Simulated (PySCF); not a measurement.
PySCF 2.14.0, unrestricted PBE/def2-svp, df: tert-butylamine cation (CC(C)(C)N), charge +1, multiplicity 2, 16 atoms. The geometry is a generated start, not checked to be a minimum at this level.

```
Property                       Value
-------------------  ---------------
task                          energy
method                           pbe
basis                       def2-svp
two-electron scheme  density fitting
mol.max_memory               3000 MB
mf.max_cycle                     100
mf.init_guess        minao (default)
mf.DIIS              CDIIS (default)
mf.conv_tol          1e-09 (default)
mf.grids.level           3 (default)
basis functions                  125
grid points                   178264
```

```xyz
16

C      0.0890     1.1592    -0.8788
C     -0.0849    -0.0136     0.1010
C     -0.4635    -1.2792    -0.6713
C      1.2174    -0.2432     0.8703
N     -1.1376     0.2339     1.0820
H      0.8774     0.9463    -1.5975
H      0.3514     2.0695    -0.3416
H     -0.8353     1.3354    -1.4274
H     -0.6051    -2.1036     0.0224
H      0.3156    -1.5414    -1.3813
H     -1.3933    -1.1274    -1.2171
H      1.0859    -1.0556     1.5795
H      1.4967     0.6526     1.4216
H      2.0257    -0.4939     0.1873
H     -0.9172     1.0547     1.6364
H     -2.0220     0.4062     0.6147
```

Charge 1 and multiplicity 2 are set for this test and not shown to be the ground state.

One run each on 2 threads, 1 BLAS thread. Values of diis_space tried: 3, 5, 8 (default), 12, 20.

Q: Which value of diis_space needs the fewest Fock builds, and what happens away from it?

A: Fewest Fock builds, within one of each other: 5 with 15, 8 (default) with 14, 12 with 14, 20 with 14. The count rises to 31 at 3. All converge to one solution.

| diis_space | Fock builds | end |
|---|---|---|
| 3 | 31 | same solution |
| 5 | 15 | same solution |
| 8 (default) | 14 | same solution |
| 12 | 14 | same solution |
| 20 | 14 | same solution |
